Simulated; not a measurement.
Base system: YB2 (space group P6/mmm, No. 191; a = 3.2715 Å, c = 3.8281 Å; relaxed with 0.1 eV smearing). Axes: x lies along a and z along c of the hexagonal cell.

Calculations: unnamed code, PBEsol, PAW, cutoff 420 eV, no spin-orbit coupling.

For the base:

| Item | Value |
|---|---|
| Pressure | 0.0 GPa |
| Shortest interatomic distance | 1.889 Å |

Modification: uniaxial strain ε_zz = +5.89 %, all other strain components held at zero; the atoms relax in the strained cell.

Q: Predict the new pressure.

A: The pressure (mean of the normal stresses, compression positive) goes from zero to -8.6 GPa.

Q: Estimate the effect on the energy relative to the base.

A: The energy rises by 40 meV/atom.

Q: What happens to the shortest interatomic distance?

A: The shortest interatomic distance is still 1.889 Å.

No phonon test of stability was made. The final runs are not spin-polarised. An odd electron count without spin: YB2.
